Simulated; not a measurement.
SnO₂ under load (space group P4_2/mnm), the program with PBE, rigid bands. Condition of this run: hydrostatic pressure of 4 GPa (compression positive) (the target of the relaxation). Band gap 1.23 eV, N_c = 2.10e18 cm⁻³ and N_v = 4.60e19 cm⁻³ at 300 K, conductivity masses along x (a = (4.73, 0.00, 0.00) Å; b = (0.00, 4.73, 0.00) Å; c = (0.00, 0.00, 3.20) Å) of 0.217 mₑ (electrons) and 1.43 mₑ (holes). Take k_BT = 0.02585 eV.

Q: What built-in voltage has an abrupt junction with N_A = 1e17 and N_D = 1e17 cm⁻³, all dopants ionised?

A: V_bi = E_g/e − (k_BT/e) ln(N_c N_v/(N_A N_D)) = 1.23 − 0.02585 × 9.18 = 0.99 V, for the computed gap.

Q: Find the intrinsic carrier density and the intrinsic Fermi level.

A: n_i = √(N_c N_v) exp(−E_g/2k_BT) = 9.83e18 × exp(−23.79) = 4.6e8 cm⁻³. The level lies (k_BT/2) ln(N_v/N_c) = 40 meV from mid-gap (positive towards the conduction band). Each 0.1 eV added to the gap lowers n_i by a factor of 6.9.

Q: What thermal injection velocity √(2k_BT/πm) limits a ballistic channel along the direction named?

A: 1.15e7 cm/s for electrons and 4.50e6 cm/s for holes, a ratio of √(m_h/m_e) = 2.57, for dilute carriers.

Rigid bands with the computed gap; masses take one relaxation time for all states. Spin-orbit coupling is left out; where it splits the top of the valence band, N_v and the p-type Seebeck coefficient come out somewhat high without it. Geometry: cell and atoms relaxed with PBEsol.
